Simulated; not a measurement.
A junction of AlP and GaP (zinc blende or diamond type) with the (001) plane, the lattice of Si, an extra in-plane strain of +3 %, plain interfaces has a valence offset of +0.51 eV and a conduction offset of +0.44 eV (GaP less AlP; cell of 6/6 layers).

Plane-wave PAW runs of the program at 420 eV without spin–orbit coupling: superlattices relaxed at PBE give the line-up of the potential, and HSE06 the edges of the strained bulks, on coarser meshes and at the points of PBE's edges. Conduction edges are the lowest valleys, and lattices are PBE's, which mostly lie over measured ones. Materials are held in the type named, stable or not, and perovskites are cubic and untilted by symmetry.

The pair is picked from cases where an offset moves by 0.05 eV or more; larger jumps than 0.2 eV per 1 % of strain, or 0.6 eV, are left out as doubtful line-ups.

Task: How do they change on going to an extra in-plane strain of 0 %, all else kept?

Result: The valence offset stays within 0.05 eV, at +0.53 eV, and the conduction offset moves by +0.08 eV to +0.52 eV.
